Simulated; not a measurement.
Starting structure for OH on the 1x1 (10-10) surface of wurtzite ZnO (cut with top plane O + Zn), one in a 1x1 cell, started at the site 'top Zn #2'.

Host crystal: wurtzite ZnO, with a band gap (PBE, scalar-relativistic without spin-orbit coupling).

```xyz
18
Lattice="3.2795 0.0000 0.0000 0.0000 5.2938 0.0000 0.0000 0.0000 28.5000" Properties=species:S:1:pos:R:3 pbc="T T T"
O      1.6397     1.9980     9.5337
Zn     1.6397     5.4592     9.8703
O      0.0000     4.6170    10.4747
Zn     0.0000     2.6193    10.3425
O      0.0000     1.9680    12.3364
Zn     0.0000     5.2726    12.4339
O      1.6397     4.6064    13.3227
Zn     1.6397     2.5965    13.2567
O      1.6397     1.9595    15.1773
Zn     1.6397     5.2434    15.2433
O      0.0000     4.6149    16.1636
Zn     0.0000     2.6257    16.0661
O      0.0000     1.9701    18.0253
Zn     0.0000     5.2662    18.1575
O      1.6397     4.6449    18.9663
Zn     1.6397     2.8123    18.6297
O      3.2795     5.2662    20.0663
H      3.8295     5.2662    20.8663
```

Calculation: PBE (plane waves to 420 eV, PAW).

Slab: 18 atoms, 9.4 Å thick at the start under the adsorbate (thin: gaps and levels are the slab's own); k 6x4x1, smearing 0.01 eV, dipole-corrected; 8 atoms held, the rest relaxed; no symmetry held; spin-polarised, no spin-orbit, no U, no dispersion correction. Held atoms (counted from 1): 1, 2, 3, 4, 5, 6, 7, 8.

Which atoms move most when this structure relaxes, how far, and what energy is gained?

the energy falls by 2.33 eV. The run ends with a moment of 0.9 μB a cell, a value that depends on the mesh. At the end it is bonded to Zn. In PBE it is, or lies within 0.03 eV of, the lowest of the starts that converged. Moves over a fifth of the largest (Å, atoms counted from 1):

```tsv
atom	Δx	Δy	Δz
H18	1.74	1.09	0.00
O17	1.43	1.35	0.43
Zn16	0.00	-0.29	0.41
```

Path of the relaxation:

```tsv
step	E − E_final (eV)
1	2.326
3	1.163
6	0.727
8	0.275
11	0.082
13	0.020
17	0.001
19	0.000
```
